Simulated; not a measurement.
A periodic model of amorphous Hf18O35F: The frame is taken from the quench, at a set temperature of 300 K (mean kinetic temperature of the stretch 346 K), run with the CHGNet potential and a short-range wall. O and F atoms were pushed apart under 1.9 Å during the dynamics, to hinder bonds among them. The volume is set by the preparation, not predicted. It is a model cell: composition and starting density were chosen by hand, and all elements were melted together. Formal charges leave 1 electron over. The stretch lasted under a few ps.

```
Hf18FO35
1.0
    8.87636     0.00000     0.00000
    0.00000     8.87636     0.00000
    0.00000     0.00000     8.87636
Hf O F
18 35 1
Direct
  0.07676   0.38807   0.57694
  0.94134   0.95165   0.43860
  0.75267   0.26004   0.41230
  0.24313   0.73964   0.56712
  0.89812   0.84165   0.91533
  0.64730   0.80243   0.28027
  0.28889   0.78812   0.14472
  0.40551   0.24405   0.71367
  0.80351   0.19572   0.77560
  0.58067   0.53376   0.99608
  0.14662   0.15960   0.99835
  0.18300   0.51824   0.92410
  0.59338   0.89105   0.63403
  0.50220   0.15570   0.08164
  0.95897   0.55776   0.19900
  0.35545   0.05110   0.39328
  0.64472   0.55231   0.64398
  0.38483   0.43091   0.30801
  0.86442   0.10247   0.29675
  0.69886   0.67229   0.84481
  0.72212   0.97706   0.78866
  0.27254   0.15834   0.22129
  0.17628   0.30718   0.78011
  0.77534   0.85038   0.10927
  0.76542   0.50942   0.12806
  0.14068   0.59133   0.71242
  0.36345   0.12843   0.91256
  0.93549   0.40841   0.38535
  0.35849   0.67809   0.95575
  0.22329   0.53385   0.46181
  0.06935   0.36410   0.05215
  0.40818   0.02050   0.63306
  0.44517   0.72010   0.65852
  0.15607   0.95011   0.46320
  0.94984   0.75339   0.31451
  0.50675   0.62330   0.20088
  0.92427   0.16029   0.56705
  0.63031   0.98618   0.42320
  0.28900   0.25922   0.51274
  0.95325   0.07979   0.90028
  0.00479   0.65887   0.98150
  0.56919   0.46344   0.45353
  0.67056   0.25301   0.96543
  0.13293   0.92562   0.05040
  0.38002   0.81240   0.37900
  0.62859   0.21560   0.61931
  0.49204   0.44665   0.78586
  0.53734   0.23911   0.30228
  0.85322   0.42039   0.68272
  0.41579   0.37523   0.06479
  0.72513   0.73514   0.51742
  0.19856   0.58149   0.19507
  0.48397   0.93809   0.17013
  0.97664   0.84054   0.68326
```

These are PBE, scalar-relativistic without spin-orbit coupling (plane waves to 420 eV, PAW) values and carry that method's errors. Sampling: the zone centre alone; Fermi-Dirac width 0.02 eV; collinear spin, started from a total moment of 1 μB (at the end a net moment of 1.0 μB).

**Question.** What static pressure (without the ions' kinetic part) does the frame have on this sampling and cutoff?

**Answer.** -0.86 GPa

**Question.** List the forces that the calculation returns.

**Answer.** 
| atom | Fx | Fy | Fz |
|---|---|---|---|
| Hf1 | -0.21 | 0.73 | -0.16 |
| Hf2 | -1.53 | -0.39 | -0.26 |
| Hf3 | -0.06 | -0.60 | 0.55 |
| Hf4 | 0.85 | -0.27 | -0.36 |
| Hf5 | -1.56 | 1.53 | 0.95 |
| Hf6 | -0.47 | -0.69 | 0.04 |
| Hf7 | 0.86 | -0.51 | -0.40 |
| Hf8 | 0.31 | -0.85 | -0.84 |
| Hf9 | -0.59 | 0.80 | 0.55 |
| Hf10 | -0.16 | 0.13 | 0.19 |
| Hf11 | -0.52 | -1.17 | 0.66 |
| Hf12 | 1.09 | 1.15 | 0.08 |
| Hf13 | 0.01 | 0.82 | -0.17 |
| Hf14 | 1.99 | 0.53 | 0.91 |
| Hf15 | 1.33 | 0.05 | 1.46 |
| Hf16 | 1.90 | -0.45 | 1.03 |
| Hf17 | 1.38 | -0.31 | 0.02 |
| Hf18 | 0.50 | 0.88 | 0.12 |
| O19 | 0.10 | 0.30 | -0.53 |
| O20 | 0.12 | 0.10 | -0.24 |
| O21 | 0.27 | -0.31 | 0.62 |
| O22 | -1.02 | 1.04 | -2.26 |
| O23 | 0.19 | -0.08 | 0.89 |
| O24 | 0.07 | 0.00 | -1.56 |
| O25 | -1.83 | -0.56 | -0.65 |
| O26 | -0.57 | -0.56 | 0.24 |
| O27 | -0.96 | -0.44 | -0.91 |
| O28 | -0.03 | 0.09 | -0.10 |
| O29 | -0.47 | -0.44 | 0.32 |
| O30 | 0.38 | -0.19 | -0.16 |
| O31 | -0.49 | -0.18 | 0.37 |
| O32 | -0.78 | 0.22 | -0.18 |
| O33 | 0.17 | -0.66 | -0.24 |
| O34 | 0.89 | -0.23 | 0.85 |
| O35 | -0.26 | 0.12 | 0.73 |
| O36 | -0.15 | 0.03 | 0.41 |
| O37 | 0.12 | 0.34 | 0.72 |
| O38 | -0.06 | -0.20 | 0.52 |
| O39 | -0.31 | 0.49 | -0.53 |
| O40 | 1.00 | 0.28 | 0.20 |
| O41 | 0.83 | -1.25 | -0.13 |
| O42 | -0.46 | 0.11 | -0.31 |
| O43 | 0.05 | -0.12 | -0.77 |
| O44 | 0.40 | 0.00 | 0.15 |
| O45 | -0.84 | -0.55 | 0.20 |
| O46 | -0.11 | 0.41 | 0.25 |
| O47 | -0.03 | -0.33 | -0.31 |
| O48 | -0.09 | -0.55 | -0.53 |
| O49 | -0.48 | 0.01 | 0.02 |
| O50 | -0.96 | 1.00 | 1.01 |
| O51 | -0.57 | -0.15 | -0.22 |
| O52 | 0.88 | -0.04 | -0.93 |
| O53 | -0.43 | 0.85 | -1.06 |
| F54 | 0.31 | 0.09 | -0.27 |
(forces in eV/Å)
